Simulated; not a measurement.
Cost and result by functional for the ionisation potential of the (100) surface of cubic HfO2 (a high-symmetry phase, unstable at 0 K and held by its symmetry) in its 1x1 cell (cut with top plane Hf, bottom plane Hf), relaxed from an ideal cut (the real face may reconstruct), outermost plane spacing 1.27 Å in the ideal cut (one of several cuts of this face), with 1 Hf a cell over the bulk's ratio, in the program (plane waves, PAW). The ionisation potential is taken from the bulk's valence band edge to the vacuum level. The extra Hf leaves electrons in states above that edge, so it isn't the least energy that removes an electron from this slab. Single points on the PBE structure, on one kind of machine; costs are rough ratios of the slab run's core time (references not counted) to the cheapest single point. r2SCAN's cost holds its higher cutoff (500 against 420 eV). Differences are taken against HSE06 for comparison alone: no measured value is at hand, so the table doesn't rank accuracy. HSE06 ran on a coarser k-mesh, which lowers its cost and may carry part of its shift.

Set-up: 16 atoms, Hf6O10, 12.7 Å thick at the start; mesh 7x7x1; 0.025 eV smearing; dipole correction on; all atoms relaxed; start symmetry kept, larger cells not searched; no spin, no spin-orbit, no U. These notes are the PBE run's.

| functional | relative cost | ionisation potential (eV) | less HSE06 (eV) |
|---|---|---|---|
| RPBE | 1 | 8.28 | -1.44 |
| LDA | 1 | 8.31 | -1.41 |
| PBEsol | 1 | 8.25 | -1.47 |
| r2SCAN | 2 | 8.87 | -0.85 |
| HSE06 | 9 | 9.72 | 0.00 |
| PBE (the relaxed run's value) | – | 8.30 | -1.42 |

The values span 1.47 eV, while the single points' costs differ by a factor of roughly 9. Differences are of unrounded values.

The program is a quantum-chemistry and plane-wave code.
